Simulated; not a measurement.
Start from LaF3 in an idealised small-cell form of the tysonite structure, held at its higher symmetry (LaF3 at ambient conditions is trigonal, P-3c1) (space group P6_3/mmc, No. 194; a = 4.129 Å, c = 7.287 Å).

Now apply this change: cell and atoms relaxed at a pressure of 5 GPa.

Levels (PAW): PBEsol (420 eV, without spin-orbit coupling); PBEsol+SOC (420 eV, spin-orbit coupling included).

The geometry is relaxed with PBEsol.

| Quantity | Result |
|---|---|
| PBEsol valence-band top at Γ | 0.00, -0.52, -0.52 eV |
| PBEsol lowest conduction level above the VBM at special points | K 6.20 eV; H 6.20 eV; M 6.26 eV; L 6.29 eV |
| PBEsol gap character | indirect, Γ → K |

Question: What does PBEsol+SOC give at this geometry for the valence-band top at Γ, lowest conduction level above the VBM at special points and gap character?

Answer: The valence-band top at Γ (three highest Kramers pairs, from the VBM) goes from 0.00, -0.52, -0.52 eV to 0.00, -0.48, -0.62 eV; the lowest conduction level above the VBM at special points changes from K 6.20 eV; H 6.20 eV; M 6.26 eV; L 6.29 eV to K 6.11 eV; H 6.11 eV; M 6.17 eV; L 6.20 eV; the gap character stays indirect, Γ → K.

Single points use the geometry relaxed with PBEsol. Differences between runs with and without spin-orbit coupling are approximate. Load acts through the strain it causes; cell and atoms are relaxed under it. No phonon test of stability was made. Competing high-pressure phases were not computed.
